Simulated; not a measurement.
WSe2 (P-3m1, No. 164, 12 atoms in the cell; start mp-1028698; a measured phase of this formula has another space group) was calculated with PBEsol (plane waves, PAW).

Numerical settings: plane-wave cutoff 520 eV, 12×12×1 k mesh (along the axes of the cell as run), Fermi–Dirac smearing 0.01 eV, no spin polarisation, scalar-relativistic PAW data made under PBE.

Cell (relaxed at this level):

WSe₂ has the trigonal space group P-3m1 (No. 164), Pearson symbol hP12. Lattice parameters: a = b = 3.271 Å, c = 35.769 Å, α = β = 90.00°, γ = 120.00°. W1 on 2d is coordinated by 6 Se at 2.524 Å (trigonal prismatic). W2 on 2d has 6 Se at 2.522 to 2.524 Å (trigonal prismatic). Se1 on 2d is coordinated by 3 W at 2.524 Å (trigonal pyramidal). Se2 on 2d is surrounded by 3 W at 2.522 Å (trigonal pyramidal). Se3 on 2d is coordinated by 3 W at 2.524 Å (trigonal pyramidal). Se4 on 2d sees 3 W at 2.524 Å (trigonal pyramidal). (Neighbours: up to the widest gap in distance over summed covalent radii, below 1.35, at either atom; cation-cation and far metal-metal contacts left out.)

Task: What does this level give for the band gap, smallest direct gap on the k points sampled and Γ–Γ gap?

Result: 
band gap: 1.15 eV
smallest direct gap on the k points sampled: 1.62 eV
Γ–Γ gap: 2.85 eV

Note: the cell holds a stack of four WSe₂ layers with a wide empty gap between one stack and the next, so the gaps are those of a four-layer slab, not of bulk WSe₂. The level has no dispersion term, so the layer spacing can rest on weak binding.

Spin–orbit coupling is not included.

Cost on a shared machine: very roughly 3 core-minutes.

A start named mp-… is a Materials Project structure, which need not be a measured phase.
